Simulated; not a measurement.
Base system: Ni₂P (space group P-62m, No. 189; non-magnetic).

```yaml
crystal:
  lattice:
    - [5.80475, 0.00000, 0.00000]
    - [-2.90238, 5.02706, 0.00000]
    - [0.00000, 0.00000, 3.31843]
  atoms:
    - { symbol: Ni, position: [0.60033, 0.00000, 0.50000] }
    - { symbol: Ni, position: [0.39967, 0.39967, 0.50000] }
    - { symbol: Ni, position: [0.00000, 0.60033, 0.50000] }
    - { symbol: Ni, position: [0.74060, 0.74060, 0.00000] }
    - { symbol: Ni, position: [0.00000, 0.25940, 0.00000] }
    - { symbol: Ni, position: [0.25940, 0.00000, 0.00000] }
    - { symbol: P, position: [0.33333, 0.66667, 0.00000] }
    - { symbol: P, position: [0.66667, 0.33333, 0.00000] }
    - { symbol: P, position: [0.00000, 0.00000, 0.50000] }
```

Cartesian axes are those of the cell as printed.

Computed with an electronic-structure code, PBEsol, PAW, cutoff 420 eV, spin-orbit coupling left out.

Base values:

Pressure: 0.0 GPa
Shortest interatomic distance: 218.1 pm

Modification: tensor shear ε_yz = −3.66 % (engineering shear γ = -0.0732), atoms relaxed at fixed cell.

Q: What does the calculation give for the pressure after the change?

A: The pressure (mean of the normal stresses, compression positive) goes from zero to 1.1 GPa.

Q: Predict the new shortest interatomic distance.

A: The shortest interatomic distance decreases by 0.2 pm to 217.9 pm.

Q: What does the calculation give for the largest internal atomic displacement after the change?

A: The largest internal atomic displacement comes out as 0.023 Å.

The cells carry an imposed strain or load. Stability against distortions was not tested. Starting moments died away, wholly or in part, for the base; another magnetic solution may exist. All final runs are without spin polarisation. An odd electron count without spin: Ni2P.
